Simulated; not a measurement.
## Amorphous germanium telluride (Ge30Te30)

A CHGNet melt-quench gave the starting glass, which DFT then relaxed. The hot cell started wider than the set density and was brought back towards it in steps. It is the lowest in DFT energy of 4 quenches. It is a model cell: composition and starting density were chosen by hand, and all elements were melted together. No dispersion term was used.

These are PBE, scalar-relativistic without spin-orbit coupling, PAW (unnamed code default set, large-core Te) (plane waves to 420 eV) values and carry that method's errors. Geometry, pressure, stress and energy are those of the PBE run. Its sampling: a 2×2×2 Γ-centred mesh; Fermi-Dirac width 0.05 eV; no spin polarisation. The levels at the Fermi energy are partly filled. A closed spacing in one fast-quenched cell at PBE doesn't show the material to be a metal.

| Property | Result |
|---|---|
| Number of atoms in the cell | 60 |
| Density (held, not predicted) | 5.84 g/cm³ |
| Volume per atom | 28.49 Å^3 |
| Pressure on a 2×2×2 Γ-centred mesh | 1.46 GPa |
| Largest force and stress component on that mesh (the relaxation ran on one k-point at (1/4, 1/4, 1/4)) | 0.24 eV/Å and 1.6 GPa |
| Energy relative to GeTe (R3m) (lowest mix at this level among the phases computed, not always the ambient ones) | 0.153 eV/atom |
| Gap on a 2×2×2 Γ-centred mesh (PBE) | within the smearing (under twice its width) |

Cut-offs for bonds: Ge-Ge 2.85 Å, Ge-Te 3.18 Å, Te-Te 3.31 Å.

| Item | Value |
|---|---|
| Mean coordination of Ge | 4.40 (2 with 3, 16 with 4, 10 with 5, 2 with 6) |
| Mean coordination of Te | 3.87 (9 with 3, 16 with 4, 5 with 5) |
| Mean Ge-Te bond | 2.886 Å (spread 0.132 Å, 106 counted) |
| Mean Ge-Ge bond | 2.619 Å (spread 0.089 Å, 13 counted) |

Its density started from a set value of 5.84 g/cm³. Cooling (nominally 42 K/ps over its main leg) ran many orders faster than in experiment, which tends to leave more defects and strain. One small periodic cell is one sample of the glass; other quenches scatter about these values. The volume was held where the preparation left it and the shape relaxed, at a PBE pressure of 1.5 GPa. Stress components on the final sampling reach 1.6 GPa. On a 2×2×2 Γ-centred mesh force components of up to 0.24 eV/Å stay, since the relaxation ran on one k-point at (1/4, 1/4, 1/4).
